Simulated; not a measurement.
**Response to strain in Ta**

Consider Ta in the bcc (W type) structure (space group Im-3m, No. 229; relaxed with 0.1 eV smearing).

```xyz
1
Lattice="-1.6602 1.6602 1.6602 1.6602 -1.6602 1.6602 1.6602 1.6602 -1.6602" Properties=species:S:1:pos:R:3 pbc="T T T"
Ta     0.0000     0.0000     0.0000
```

Cartesian axes are those of the cell as printed.

Strains are applied to the cell and any free atomic positions relax; under biaxial strain the out-of-plane vector relaxes too; under stress the whole cell relaxes.

Calculations: PBE (plane waves to 420 eV, PAW, without spin-orbit coupling).

Notes on the quantities. energy relative to the base: free energy F; pressure: mean of the normal stresses, compression positive.

| variant | energy relative to the base | shortest interatomic distance | pressure | space group |
|---|---|---|---|---|
| base | 0 meV/atom | 2.876 Å | 0.0 GPa | Im-3m (No. 229) |
| biaxial strain +0.61 %, plane normal [001], relaxed out of plane | ? | ? | ? | I4/mmm (No. 139) |
| biaxial strain +3.03 %, plane normal [001], relaxed out of plane | +21 meV/atom | 2.900 Å | -3.7 GPa | I4/mmm (No. 139) |
| biaxial strain +0.84 %, plane normal [110], relaxed out of plane | +2.2 meV/atom | 2.867 Å | -1.5 GPa | Fmmm (No. 69) |
| isotropic strain −2.56 % | +70 meV/atom | 2.802 Å | 17.4 GPa | Im-3m (No. 229) |
| isotropic strain −1.43 % | +21 meV/atom | 2.834 Å | 9.1 GPa | Im-3m (No. 229) |
| isotropic strain +1.28 % | +16 meV/atom | 2.912 Å | -6.9 GPa | Im-3m (No. 229) |
| uniaxial strain ε_yy = +2.69 % | +10 meV/atom | 2.902 Å | -4.8 GPa | I4/mmm (No. 139) |
| tensor shear ε_xy = +3.25 % | +17 meV/atom | 2.814 Å | 0.5 GPa | Fmmm (No. 69) |
| uniaxial stress, 3 GPa tension along x | +3.8 meV/atom | 2.882 Å | – | I4/mmm (No. 139) |

Task: Some entries are withheld; estimate them.

Result: 
- biaxial strain +0.61 %, plane normal [001], relaxed out of plane, energy relative to the base: +1.0 meV/atom
- biaxial strain +0.61 %, plane normal [001], relaxed out of plane, shortest interatomic distance: 2.880 Å
- biaxial strain +0.61 %, plane normal [001], relaxed out of plane, pressure: -0.9 GPa

Beyond what the load breaks, stability against distortions was not tested. The final runs are not spin-polarised.

The program is an electronic-structure code.
